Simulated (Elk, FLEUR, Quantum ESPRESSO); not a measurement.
## Code comparison for NdPt₂ (Fd-3m, 6 atoms in the cell)

Self-consistent single point.

```yaml
crystal:
  lattice:
    - [0.00000, 3.85277, 3.85277]
    - [3.85277, 0.00000, 3.85277]
    - [3.85277, 3.85277, 0.00000]
  atoms:
    - { symbol: Nd, position: [0.75000, 0.75000, 0.75000], spin: 3.0 }
    - { symbol: Nd, position: [0.50000, 0.50000, 0.50000], spin: 3.0 }
    - { symbol: Pt, position: [0.12500, 0.62500, 0.12500] }
    - { symbol: Pt, position: [0.12500, 0.12500, 0.12500] }
    - { symbol: Pt, position: [0.62500, 0.12500, 0.12500] }
    - { symbol: Pt, position: [0.12500, 0.12500, 0.62500] }
```
(The spins are starting values, not results.)

All programs got the same cell, k-point mesh and kind of occupations, and the same starting moments (in Elk's words: spinpol = true; swidth = 0.00367493 Ha); potentials, basis and cutoffs are each program's usual ones.

| code | model | size of the net moment (μB/atom) | cutoff |
|---|---|---|---|
| Elk | PBEsol, all-electron FP-LAPW, Elk's shipped species files, APW+lo basis with extra local orbitals | 1.14 | rgkmax 7.5 |
| FLEUR | PBEsol, all-electron FLAPW (FLEUR), scalar-relativistic valence | 1.13 | Kmax 4.2 1/bohr |
| Quantum ESPRESSO | PBEsol, SSSP 1.1.2 efficiency (PBE) pseudopotentials | 1.12 | 50 Ry |

The spread over the programs that give each value: size of the net moment within 0.02 μB/atom.

The starting cell comes from a database of computed structures (which also holds hypothetical and non-ambient phases and stackings), without a prior relaxation at this level. Its lattice was rescaled by a random factor within 2.5 % of one. On Elk's run: Spin-orbit coupling is off. The magnetic order is the one reached from the typed start; others were not searched systematically. With U or open f shells several self-consistent states can exist. The f electrons are in the valence without U or exact exchange, which can misplace them near the Fermi level. Spin-orbit terms, which matter for f shells, are left out. Values depend on the basis (sphere radii, cutoffs, local orbitals), which need not be converged.

Problem. Why do the programs differ, and what cannot be compared?

Solution. Differences of this kind can come from the potentials, where these differ, and from what each basis and cutoff leave unconverged. The zero of total energies and Fermi levels follows the potentials and each program's conventions, so they are not compared here. Elk and FLEUR treat all electrons, but the usual bases taken here (sphere radii, linearisation, local orbitals, empty states) were not tested for convergence, so the values are no reference for the others. Site moments depend on each program's spheres or projections; the total moment of the cell does not.

Left out of this page: unnamed code (with a known weakness of the program).
